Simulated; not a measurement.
**Computed paths: interstitial Pb in orthorhombic CsPbCl3, charge state +2**

Defect migration in orthorhombic CsPbCl3: interstitial Pb, charge state +2. Calculation: PBE, PAW (plane waves to 420 eV).

Settings: 80 host sites, the relaxed PBE lattice, the Γ point alone, smearing 0.01 eV, spin-restricted, no image-charge correction. Static, classical nuclei. Spin-orbit coupling is left out. The charge state is imposed; whether it is stable for some Fermi level was not computed. Sites that were not tried may lie lower.

Barriers: single points on a 2×2×2 k-point mesh shifted by half a step at the bands' geometries.

```csv
Route,Start site over the lowest site run (eV),Hop (Å),Forward barrier (eV),Backward barrier (eV),Neighbours of the farthest-moving Cl at the start,Neighbours of that Cl at the saddle,Saddle order,"Forward, on the band's own sampling (eV)"
"several atoms move together, Cl the farthest",0.00,1.50,0.08,0.02,"2 Pb at 2.99, Pb at 3.05 Å","Cs at 3.46; Pb at 2.91, 2 Pb at 2.95 Å",first order,0.06
```

Paths come from climbing-image nudged elastic band runs. The barriers are for this single rearrangement between two nearby minima, not for long-range diffusion of Pb.   A further band (several atoms move together, Pb the farthest, 1.49 Å) gave 0.023 eV forward on its own sampling, 0.066 eV above the lowest site run, but it is nearly flat, so it is not taken as a result. A further band (several atoms move together, Pb the farthest, 1.44 Å) gave 0.025 eV forward on its own sampling, 0.063 eV above the lowest site run, but it is nearly flat, so it is not taken as a result.
